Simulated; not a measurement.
The structure below was relaxed with plane-wave PAW DFT at the PBEsol level (unnamed code 420 eV), spin-orbit coupling left out, at pressure 0.7 GPa.

```
CELL_PARAMETERS angstrom
      5.13653     0.00000     0.00000
      0.00000     5.13653     0.00000
      0.00000     0.00000     5.13653
ATOMIC_POSITIONS crystal
  Al 0.00000 0.00000 0.00000
  Al 0.50000 0.50000 0.50000
  Nb 0.25000 0.00000 0.50000
  Nb 0.75000 0.00000 0.50000
  Nb 0.50000 0.75000 0.00000
  Nb 0.50000 0.25000 0.00000
  Nb 0.00000 0.50000 0.75000
  Nb 0.00000 0.50000 0.25000
```

Question: Find the space group and the Wyckoff positions.

Answer: Space group Pm-3n (No. 223); a = b = c = 5.1365 Å, α = β = γ = 90.00°

```json
[
 {"atom": "Al", "site": "2a", "symmetry": "m-3.", "x": "0.0000", "y": "0.0000", "z": "0.0000"},
 {"atom": "Nb", "site": "6c", "symmetry": "-4m.2", "x": "0.0000", "y": "0.5000", "z": "0.2500"}
]
```

Question: Describe the coordination.

Answer: The crystal has 8 atoms in its conventional cell. Conventional cell: a = b = c = 5.137 Å, α = β = γ = 90.00°. Al is coordinated by 12 Nb at 2.871 Å. Nb is coordinated by 2 Nb at 2.568 Å and 8 Nb at 3.145 Å and 4 Al at 2.871 Å. (Neighbours: up to the widest gap in distance over summed covalent radii, below 1.35, at either atom.)

Load acts through the strain it causes; cell and atoms are relaxed under it. Whether these cells are dynamically stable was not tested. All final runs are without spin polarisation. The cell was made from Nb$_{3}$Al in the A15 (Cr3Si type) structure (space group Pm-3n, No. 223; a cell from a computed database, its experimental status unchecked) by this change: pressure 0.7 GPa. Nb3Al has a high density of states at the Fermi level; it is a superconductor, not a magnet.
